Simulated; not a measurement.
LiF: response to strain

Base system: LiF in the rock salt structure (space group Fm-3m, No. 225; a = 4.068 Å). Axes: x, y, z lie along the cube axes.

Strains are applied to the cell and any free atomic positions relax; under biaxial strain the out-of-plane vector relaxes too.

The values are results of Kohn–Sham DFT with the PBE functional, run with PAW and 420 eV plane waves, spin-orbit coupling left out, not measurements.

Candidates:
(a) biaxial strain +2.50 %, plane normal [111], relaxed out of plane
(b) biaxial strain −0.42 %, plane normal [111], relaxed out of plane
(c) biaxial strain −1.25 %, plane normal [111], relaxed out of plane

Q: Order them by out-of-plane strain, highest first.

A: (c) biaxial strain −1.25 %, plane normal [111], relaxed out of plane (+0.46 %), (b) biaxial strain −0.42 %, plane normal [111], relaxed out of plane (+0.16 %), (a) biaxial strain +2.50 %, plane normal [111], relaxed out of plane (-0.93 %)

No phonon test of stability was made.
